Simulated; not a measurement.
Band structure of a (001) slab of Y (cut from a parent of space group no. 194; 4 atoms in the cell).

```xyz
4
Lattice="3.6375 0.0000 0.0000 -1.8188 3.1502 0.0000 0.0000 0.0000 24.7385" Properties=species:S:1:pos:R:3 pbc="T T T"
Y      0.0000     0.0000    16.7385
Y      0.0000     0.0000    10.9128
Y      0.0000     2.1001     8.0000
Y      1.8188     1.0501    13.8257
```

Method of the run: PBE, PAW files (plane waves).

Settings: basis.ecutwfc = 420 eV; kpoints.mp_grid.grid = 10 10 1; hamiltonian.xc = pbe; hamiltonian.pseudopotentials = {kind: paw} (the program's default PAW files); scf.occupations.method = gaussian; scf.occupations.width = 0.2 eV; kpoints.band_path.path = [[0.0, 0.0, 0.0], [0.5, 0.0, 0.0], [0.33333333, 0.33333333, 0.0], [0.0, 0.0, 0.0]]; kpoints.band_path.npoints = 8.

The starting cell was generated: these elements placed on a structure prototype, without a prior relaxation; it need not be a known phase or ordering of this composition. The slab is cut from that crystal, and its faces are unrelaxed. Its lattice was rescaled in the plane by a random factor within 2.5 % of one. The two faces of this cut differ, and no dipole correction was used.

Levels in eV from the Fermi level, bands 19 to 26:
| point | 19 | 20 | 21 | 22 | 23 | 24 | 25 | 26 |
|---|---|---|---|---|---|---|---|---|
| Γ | -2.95 | -2.13 | 0.14 | 0.18 | 0.60 | 0.94 | 1.57 | 1.57 |
| M | -1.35 | -1.23 | -0.58 | -0.47 | 0.01 | 0.55 | 0.63 | 1.12 |
| K | -0.54 | -0.50 | -0.41 | -0.09 | -0.08 | 0.35 | 0.40 | 0.48 |

Bands cross the Fermi level along this path, so the cell is metallic at this level.

Keys are those of the program.
